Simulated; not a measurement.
Method: plane-wave PAW DFT at the PBE-D3(BJ) level (unnamed code 420 eV), without spin-orbit coupling.

One of the cells below gave these results:

| Property | Result |
|---|---|
| Band gap | 0.31 eV |
| Gap character | indirect, T → L |
| Smallest direct gap | 0.93 eV |
| Hole mass | 0.21 mₑ along k, 0.53 mₑ across (at T) |

Cell A:

```yaml
crystal:
  lattice:
    - [1.64686, 0.95081, 5.34482]
    - [-1.64686, 0.95081, 5.34482]
    - [0.00000, -1.90163, 5.34482]
  atoms:
    - { symbol: Ru, position: [0.00014, 0.00014, 0.00014] }
    - { symbol: S, position: [0.75459, 0.75459, 0.75459] }
    - { symbol: S, position: [0.57858, 0.57858, 0.57858] }
```

Cell B:

```yaml
crystal:
  lattice:
    - [1.70881, 0.98658, 4.79358]
    - [-1.70881, 0.98658, 4.79358]
    - [0.00000, -1.97316, 4.79358]
  atoms:
    - { symbol: Ni, position: [0.00010, 0.00010, 0.00010] }
    - { symbol: S, position: [0.74481, 0.74481, 0.74481] }
    - { symbol: S, position: [0.58839, 0.58839, 0.58839] }
```

Cell C:

```yaml
crystal:
  lattice:
    - [1.84169, 1.06330, 5.82033]
    - [-1.84169, 1.06330, 5.82033]
    - [0.00000, -2.12660, 5.82033]
  atoms:
    - { symbol: Te, position: [0.00005, 0.00005, 0.00005] }
    - { symbol: S, position: [0.76445, 0.76445, 0.76445] }
    - { symbol: S, position: [0.56880, 0.56880, 0.56880] }
```

Which cell is it?

Cell C, which is MoS₂ in the 3R-MoS2 type structure (space group R3m, No. 160; layered, stacked along the Cartesian z axis) after the change Mo → Te. The others: cell A has band gap zero; cell B has band gap zero.

With Te present, leaving out spin-orbit coupling can change the band edges. Effective masses come from finite differences of ±0.01 Å⁻¹. Along k means along the line from Γ to the band edge. Whether these cells are dynamically stable was not tested. As relaxed here, TeS2, NiS2 and RuS2 are hypothetical phases, not in the database extracts checked. Starting moments died away, wholly or in part, for Mo → Ni; another magnetic solution may exist. All final runs are without spin polarisation. TeS2 and NiS2 changed shape or symmetry markedly on relaxing and may have left the parent's structure type. RuS2 has a high density of states at the Fermi level and may be magnetic at this level.
